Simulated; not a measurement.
Cohesive energy of CsCl-type TiOs at several levels of theory

No measured value is used here.

| level (code) | value (eV/atom) | cell (Å³/atom) |
|---|---|---|
| PBE | 7.55 | 14.81 |
| PBEsol | 8.36 | 14.35 |
| r²SCAN | 7.20 | 14.62 |

Density-functional levels without +SOC have no spin–orbit coupling, which shifts binding energies of heavy elements. The energies are taken against free atoms with four unpaired electrons each. For Os that is the true ground state, but the real Ti atom has two (3d²4s²), so the values don't refer to its true ground state. Each level is taken at its own relaxed cell. Cutoffs differ between the levels. The program's density-functional and Hartree–Fock values are scalar-relativistic unless marked +SOC, with PAW data made under PBE.

The program is a quantum-chemistry and plane-wave code.
